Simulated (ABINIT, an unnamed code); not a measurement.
An ABINIT input for a self-consistent single point of YHg2 (P6/mmm, 3 atoms in the cell) (DFT, PBEsol, plane waves, norm-conserving pseudopotentials (PseudoDojo nc-sr-04 PBEsol standard)):

```
# YHg2, PseudoDojo nc-sr-04 PBEsol standard
pp_dirpath "./"
pseudos "Y.upf, Hg.upf"
acell 4.8015321795 4.8015321795 3.4346430000 Angstrom
rprim
         1.0000000000   -0.0000000087    0.0000000000
        -0.4999999925    0.8660254081    0.0000000000
         0.0000000000    0.0000000000    1.0000000000
natom 3
ntypat 2
znucl 39 80
typat 1 2 2
xcart
         0.0000000000    0.0000000000    0.0000000000
         0.0000000240    2.7721658964    1.7173215000
         2.4007661018    1.3860829274    1.7173215000
      Angstrom
ecut 72 Ry
ixc -116133
occopt 3
tsmear 0.00499791
nband 34
kptopt 1
ngkpt 9 9 11
nshiftk 1
shiftk 0 0 0
nstep 50
tolvrs 1.0e-11
prtwf 0
prtden 0
prtvol 1
enunit 2
```

Problem. Write the same calculation as an input for the unnamed code.

Solution. One input that does it (others would too):

Unnamed-code input:
```yaml
# YHg2
crystal:
  lattice:
    - [4.801532, 0.000000, 0.000000]
    - [-2.400766, 4.158249, 0.000000]
    - [0.000000, 0.000000, 3.434643]
  atoms:
    - { symbol: Y, position: [0.000000, 0.000000, 0.000000] }
    - { symbol: Hg, position: [0.333333, 0.666667, 0.500000] }
    - { symbol: Hg, position: [0.666667, 0.333333, 0.500000] }
basis:
  ecutwfc: 420.0
kpoints:
  mp_grid: { grid: [9, 9, 11] }
hamiltonian:
  xc: pbesol
  pseudopotentials: { paw: { folder: ./paw }, kind: paw }
scf:
  occupations: { method: fermi_dirac, width: 0.136 }
output:
  forces: true
  eigenvalues: true
  stress: true
```

Basis settings and potentials, where a program has them, do not carry over. This input uses DFT, PBEsol, plane waves, PAW files made with PBE. Both were run: pressure 0.88 GPa in ABINIT and 0.95 in the unnamed code. The unnamed code's pressure is the one without its finite-basis correction.

On the unnamed code: the starting cell comes from a database of computed structures (which also holds hypothetical and non-ambient phases and stackings), without a prior relaxation at this level. Its lattice was rescaled by a random factor within 2.5 % of one.

On ABINIT: the starting cell comes from a database of computed structures (which also holds hypothetical and non-ambient phases and stackings), without a prior relaxation at this level. Its lattice was rescaled by a random factor within 2.5 % of one.
